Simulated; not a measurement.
## InSb at 300 K

System: InSb (zinc blende), cell In32Sb32, started from the crystal [in the run: it stayed crystalline; mean temperature 284 K (target 300 K); density 5.23 g/cm³, volume +10 % from the start crystal's, mostly from PBE's too large lattice and the Γ-only mesh, not from thermal expansion].

These are PBE (plane waves, PAW) values and carry that method's errors.

number of atoms: 64
time step: 4.0 fs; target pressure 0 GPa
sampled time: 3.2 ps (NVE); in preparation the cell's shape was held
plane-wave cutoff: 420 eV
k-points: Γ only
Fermi-Dirac width: 0.026 eV
spin: not polarised; no spin-orbit coupling

* **mean temperature**: 284 K
* **mean pressure**: -0.11 GPa
* **volume per atom**: 37.5 Å³
* **density**: 5.23 g/cm³
* **first peak of g(In-In)**: 4.73 Å, height 8.5
* **first peak of g(In-Sb)**: 2.90 Å, height 13.8
* **first minimum of g(In-Sb)**: near 4.0 Å (within a stretch where g is nil)
* **first peak of g(Sb-Sb)**: 4.74 Å, height 8.9
* **coordination of In (bonds up to In-Sb 4.02 Å)**: 4.00 (4-fold 100 %)
* **coordination of Sb (bonds up to In-Sb 4.02 Å)**: 4.00 (4-fold 100 %)
* **Sb-In-Sb angle**: mean 109°, spread 5°, most frequent near 110°
* **In-Sb-In angle**: mean 109°, spread 5°, most frequent near 110°
* **state**: no diffusion is seen within 3.2 ps, and the crystal keeps its order
* **mean vibrational (phonon) frequency**: 3.1 THz
* **list of vibrational (phonon) peaks (above a quarter of the tallest; of peaks within two resolution widths the taller alone)**: 1.3, 4.4 THz (resolution 0.6 THz)

Preparation at the same level, by Langevin dynamics: warm 0.16 ps from 600 to 300 K; settle 0.80 ps at 300 K, volume free; hold 0.24 ps at 300 K. A crystal that survives a few picoseconds in a small periodic cell needn't be the stable phase at this temperature. On the run's last frame a denser k-mesh moved the forces by 0.041 eV/Å rms, the static pressure by -0.61 GPa and the free energy by -62 meV/atom, which is about how far such values are converged. Warnings of the run: stress scf threshold loose, symmetry auto disabled.

Averages come from a short run of a small periodic cell.
